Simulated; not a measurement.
Starting structure for a constructed model of the (111) surface of fcc Cu, a pseudomorphic layer of Pd in the host's stacking (bottom of the slab: a bare face, its two planes held).

```
CELL_PARAMETERS angstrom
      2.56680     0.00000     0.00000
     -1.28340     2.22291     0.00000
      0.00000     0.00000    29.00000
ATOMIC_POSITIONS crystal
  Cu 0.33333 0.66667 0.27776
  Cu 0.66667 0.33333 0.35003
  Cu 0.00000 0.00000 0.42230
  Cu 0.33333 0.66667 0.49457
  Cu 0.66667 0.33333 0.56683
  Cu 0.00000 0.00000 0.63910
  Pd 0.33333 0.66667 0.72224
```

The numbers are results of PBE (plane waves to 420 eV, PAW), not measurements.

Model: 7-atom slab, 12.9 Å thick at the start with caps and adatoms (thin: gaps and levels are the slab's own), 17x17x1 mesh, Fermi-Dirac 0.1 eV, dipole correction, 2 atoms held, the rest relaxed; symmetry of the start imposed; no spin, no spin-orbit, no U. Held atoms (counted from 1): 1, 2.

Question: Which atoms move most when this structure relaxes, how far, and what energy is gained?

Answer: the energy falls by 0.073 eV. In PBE it is, or lies within 0.01 eV a 1x1 cell of, the lowest of the 2 structures of its composition computed so far; subsurface sites and larger cells were not tried. Moves over a fifth of the largest (Å, atoms counted from 1):

```json
[
 {"atom": "Pd7", "Δx": "0.00", "Δy": "0.00", "Δz": "-0.21"}
]
```

Path of the relaxation:

```tsv
step	E − E_final (eV)	largest force component (eV/Å)
1	0.073	0.644
2	0.002	0.160
3	0.000	0.024
4	0.000	0.003
```
